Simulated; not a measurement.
## What x(Si) = 0.5, 12 atoms, P2/m does to OsSb2

The parent structure is OsSb$_{2}$ (space group Pnnm, No. 58; a = 5.955 Å, b = 6.688 Å, c = 3.205 Å).

The other end (x = 1) is SiSb₂ (space group Pnnm, No. 58; a hypothetical phase, not in the database extracts checked): 24.90 Å³/atom, gap zero; this end may not be an ambient phase.

Perturbation: a fraction x = 0.5 of the Os sites is given to Si, ordered in a cell of 12 atoms (starting symmetry P2/m) and fully relaxed.

Level of theory: Kohn–Sham DFT with the PBEsol functional, run with PAW and 420 eV plane waves, spin-orbit coupling left out. Γ-centred 6×14×5 mesh, Fermi–Dirac width 0.05 eV, for the changed cell.

| quantity | base | changed | shift |
|---|---|---|---|
| volume per atom | 21.27 Å³ | 23.05 Å³ | +1.78 Å³ |
| density | 11.29 g/cm³ | 8.47 g/cm³ | -2.82 g/cm³ |
| band gap | 0.33 eV | zero | – |
| mixing energy (to 0.01 eV only: unlike meshes or grids) (against an end that may be hypothetical) | – | +0.10 eV/atom | – |
| deviation of the volume from the linear (Vegard-type) interpolation | – | -0.2 % | – |

Final structure:

```yaml
crystal:
  lattice:
    - [9.04036, 0.00000, 0.00000]
    - [0.00000, 3.25309, 0.00000]
    - [-1.22776, 0.00000, 9.40408]
  atoms:
    - { symbol: Sb, position: [0.41223, 0.50000, 0.25518] }
    - { symbol: Sb, position: [0.91082, 0.50000, 0.78223] }
    - { symbol: Sb, position: [0.58777, 0.50000, 0.74482] }
    - { symbol: Sb, position: [0.08918, 0.50000, 0.21777] }
    - { symbol: Sb, position: [0.27058, 0.00000, 0.92248] }
    - { symbol: Sb, position: [0.76660, 0.00000, 0.39332] }
    - { symbol: Sb, position: [0.72942, 0.00000, 0.07752] }
    - { symbol: Sb, position: [0.23340, 0.00000, 0.60668] }
    - { symbol: Os, position: [0.50000, 0.50000, 0.00000] }
    - { symbol: Si, position: [0.00000, 0.50000, 0.50000] }
    - { symbol: Os, position: [0.00000, 0.00000, 0.00000] }
    - { symbol: Si, position: [0.50000, 0.00000, 0.50000] }
```

Each cell is one ordered arrangement of few atoms, which overstates ordering effects compared with a random alloy. With Os and Sb present, leaving out spin-orbit coupling can change the band edges. Whether these cells are dynamically stable was not tested. All final runs are without spin polarisation. SiSb2 changed shape or symmetry markedly on relaxing and may have left the parent's structure type. OsSiSb4 has a high density of states at the Fermi level and may be magnetic at this level.
